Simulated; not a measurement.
Structure of amorphous Ti20O43La2 (periodic cell):

```
CELL_PARAMETERS angstrom
      9.54189    -0.04962     0.03804
     -0.04962     9.19125     0.22205
      0.03804     0.22205     9.60166
ATOMIC_POSITIONS crystal
  Ti 0.86282 0.59225 0.96199
  Ti 0.73276 0.51541 0.62948
  Ti 0.52908 0.83538 0.56205
  Ti 0.85855 0.82056 0.70359
  Ti 0.18817 0.56676 0.94246
  Ti 0.70556 0.63811 0.29978
  Ti 0.94815 0.30192 0.08958
  Ti 0.02698 0.42398 0.70739
  Ti 0.39767 0.49696 0.69032
  Ti 0.65588 0.17832 0.06407
  Ti 0.23341 0.03149 0.37711
  Ti 0.15514 0.40440 0.36577
  Ti 0.16273 0.91291 0.76093
  Ti 0.87850 0.14980 0.73765
  Ti 0.39470 0.72093 0.29362
  Ti 0.50997 0.35892 0.38428
  Ti 0.06098 0.71937 0.43683
  Ti 0.39446 0.12698 0.66467
  Ti 0.26033 0.16264 0.02047
  Ti 0.43204 0.41404 0.10025
  O  0.77327 0.78226 0.88066
  O  0.08934 0.90961 0.34653
  O  0.15912 0.21408 0.41673
  O  0.78514 0.41825 0.03679
  O  0.39662 0.48755 0.50807
  O  0.83262 0.33615 0.65897
  O  0.43537 0.71458 0.67687
  O  0.37360 0.87826 0.42539
  O  0.98942 0.95591 0.82903
  O  0.04914 0.79542 0.62198
  O  0.20899 0.63606 0.33358
  O  0.62771 0.98902 0.06939
  O  0.37830 0.30031 0.73852
  O  0.37071 0.80940 0.13706
  O  0.06632 0.14642 0.03140
  O  0.58516 0.29447 0.22318
  O  0.67905 0.47429 0.44234
  O  0.39861 0.57078 0.96830
  O  0.20509 0.52263 0.75547
  O  0.77372 0.69081 0.12680
  O  0.06052 0.23222 0.72793
  O  0.83060 0.15937 0.16978
  O  0.59568 0.77806 0.36709
  O  0.88594 0.58811 0.74399
  O  0.78440 0.15582 0.90110
  O  0.70498 0.73606 0.60794
  O  0.06529 0.49269 0.52105
  O  0.02143 0.40000 0.23252
  O  0.29007 0.08580 0.19399
  O  0.24148 0.02246 0.60278
  O  0.53101 0.98078 0.69281
  O  0.01477 0.43703 0.91992
  O  0.24258 0.37153 0.03383
  O  0.23339 0.76782 0.86736
  O  0.02848 0.67684 0.01806
  O  0.81897 0.00384 0.62740
  O  0.46735 0.19336 0.49003
  O  0.59240 0.48544 0.74262
  O  0.29921 0.04019 0.86631
  O  0.52294 0.56640 0.22738
  O  0.33721 0.38044 0.27567
  O  0.88873 0.68456 0.38097
  O  0.47426 0.24687 0.00099
  La 0.89183 0.92908 0.06810
  La 0.48809 0.82449 0.92360
```

Methods: PBE, scalar-relativistic without spin-orbit coupling; r2SCAN, scalar-relativistic without spin-orbit coupling; HSE06, scalar-relativistic without spin-orbit coupling. Neutral PBE cell, which sets geometry, pressure and energy: sampling: a 2×2×2 Γ-centred mesh; Fermi-Dirac width 0.02 eV; no spin polarisation. Exact exchange is cut at the faces of this 9 Å cell, which leaves hybrid gaps a finite-size error.

A CHGNet melt-quench gave the starting glass, which DFT then relaxed. O atoms were pushed apart under 1.9 Å during the dynamics, to hinder bonds among them. The hot cell started wider than the set density and was brought back towards it in steps. It is the lowest in DFT energy of 2 quenches. It is a model cell: composition and starting density were chosen by hand, and all elements were melted together. No dispersion term was used. Its density started from a set value of 3.90 and ended at 3.79 g/cm³. The simulated quench (nominally 300 K/ps over its main leg) is rapid and tends to freeze in more defects than a deposited or slowly cooled glass has. Values belong to this one cell and scatter from quench to quench. Volume and shape were free in the relaxation.

Q: Give the pressure, the energy against reference phases and the spacing of the highest filled and lowest empty levels.

A: 
| Quantity | Value |
|---|---|
| Pressure on a 2×2×2 Γ-centred mesh | 0.03 GPa |
| Largest force and stress component on that mesh (the relaxation ran on the zone centre alone) | 0.09 eV/Å and 0.1 GPa |
| Energy relative to anatase TiO2 + hexagonal La2O3 (lowest mix at this level among the phases computed, not always the ambient ones) | 0.105 eV/atom |
| Gap on a 2×2×2 Γ-centred mesh (PBE) | 2.72 eV |
| Gap at the zone centre (PBE) | 2.76 eV |
| Gap at the zone centre (r2SCAN) | 3.12 eV |
| Gap at the zone centre (HSE06) | 4.32 eV |
| Distance between the nearest levels spread over more than a fifth of the atoms or a third of the atoms of their main element (six at least) (PBE, zone centre) | 2.76 eV |

Q: At PBE and the zone centre, how localised are the states just below and above the Fermi level (participation number: the atoms over which a state spreads)?

A: The highest filled state is spread over 13.2 atoms' worth, largest on O61, with weights by element (charge in smoothed Voronoi cells) O 0.93, Ti 0.06, La 0.00. The lowest empty state is spread over 10.6 atoms' worth, largest on Ti5, with weights by element (charge in smoothed Voronoi cells) Ti 0.81, O 0.19, La 0.01.

Bonds are counted up to Ti-Ti 3.12 Å, Ti-O 2.56 Å, Ti-La 3.54 Å, O-O 1.58 Å, O-La 3.00 Å, La-La 3.96 Å. Two cations that share two anions don't count as bonded, nor two that share one unless they lie closer than Ti-Ti 3.04 Å, Ti-La 3.45 Å, La-La 3.85 Å.

Added carriers, by PBE, scalar-relativistic without spin-orbit coupling on the zone centre alone. Charged cells keep the cell fixed and stand in a uniform background, with no image correction, at a width of 0.01 eV; where the count is odd the moment is locked at 1 μB, unless the neutral cell bore moments. Each starts from the undistorted neutral geometry alone. PBE's self-interaction favours spread-out carriers, so it can miss traps that a hybrid finds.

Q: What happens at PBE when the cell takes an extra electron and the atoms relax?

A: Relaxation lowers the charged cell by 0.09 eV. The largest moves are O38 0.15 Å, O40 0.08 Å, O55 0.07 Å, Ti8 0.06 Å. The level that holds the added charge spreads over 8.8 atoms' worth, most on Ti5 (weight 0.30): a partly localised carrier. No bond crosses its cut-off with a change of over 0.15 Å (metal-metal contacts aside). Made neutral again at that geometry, the cell lies +0.18 eV from the neutral start.

Q: What happens at PBE when the cell takes a hole and the atoms relax?

A: Relaxation lowers the charged cell by 0.16 eV. The largest moves are O40 0.19 Å, O62 0.17 Å, O23 0.14 Å, O60 0.13 Å. The level that was emptied spreads over 4.8 atoms' worth, most on O61 (weight 0.38): a localised (trapped) carrier, which neighbours of that atom can share. No bond crosses its cut-off with a change of over 0.15 Å (metal-metal contacts aside). Made neutral again at that geometry, the cell lies +0.53 eV from the neutral start.
